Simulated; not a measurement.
# Ta: pressure series

Base system: Ta in the bcc (W type) structure (space group Im-3m, No. 229).

Ta has the cubic space group Im-3m (No. 229), the bcc (W type) structure, Pearson symbol cI2. Cell: a = 3.2819 Å, b = 3.2819 Å, c = 3.2819 Å, α = 90.00°, β = 90.00°, γ = 90.00°. Ta on 2a is coordinated by 8 Ta at 2.842 Å and 6 Ta at 3.282 Å. (Neighbours: up to the widest gap in distance over summed covalent radii, below 1.35, at either atom.)
(The calculation used a cell of 1 atom; values per cell refer to that cell.)

Cell and atoms are relaxed at each pressure.

Levels (PAW): PBEsol (420 eV, no spin-orbit coupling); r2SCAN (500 eV, spin-orbit coupling left out); PBEsol+SOC (420 eV, noncollinear with spin-orbit coupling).

Pressures by level, all at the geometries relaxed with PBEsol:

```csv
case,PBEsol,r2SCAN,PBEsol+SOC
base,0.0 GPa,4.4 GPa,-0.1 GPa
pressure −1 GPa,-1.0 GPa,3.4 GPa,-1.1 GPa
pressure 0.9 GPa,0.9 GPa,5.4 GPa,0.8 GPa
pressure 2.1 GPa,2.1 GPa,6.7 GPa,2.0 GPa
pressure 4.5 GPa,4.5 GPa,9.2 GPa,4.4 GPa
pressure 9 GPa,9.0 GPa,13.9 GPa,8.9 GPa
pressure 15 GPa,15.0 GPa,20.2 GPa,14.8 GPa
pressure 30 GPa,30.0 GPa,36.0 GPa,29.8 GPa
```

Single points use the geometry relaxed with PBEsol. Their cutoffs differ, which shifts pressures a little. Differences between runs with and without spin-orbit coupling are approximate. Load acts through the strain it causes; cell and atoms are relaxed under it. No symmetry-breaking start was tried, so stability is untested. No other phases were tried; real tantalum stays bcc under such loads. The runs without spin-orbit coupling are not spin-polarised.
